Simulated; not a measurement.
Bader charge (e) of the atoms of the slab's upper half, from the top down, for a constructed model of the (0001) surface of hcp Ru, a layer of Ge in place of the third plane (bottom of the slab: a bare face, its two planes held).

The numbers are results of PBE (plane waves to 420 eV, PAW), not measurements.

Set-up: 6 atoms, 10.4 Å thick at the start with caps and adatoms (thin: gaps and levels are the slab's own); mesh 16x16x1; 0.1 eV smearing; dipole correction on; 2 atoms held, the rest relaxed; start symmetry kept, larger cells not searched; no spin, no spin-orbit, no U. In PBE it lies 0.33 eV a 1x1 cell over the lowest computed structure of the same composition (a layer of Ge in place of the second plane).

```csv
atom,depth (Å),Bader charge (e)
Ru6,0.00,-0.03
Ru5,2.08,-0.06
Ge4,4.14,0.20
```
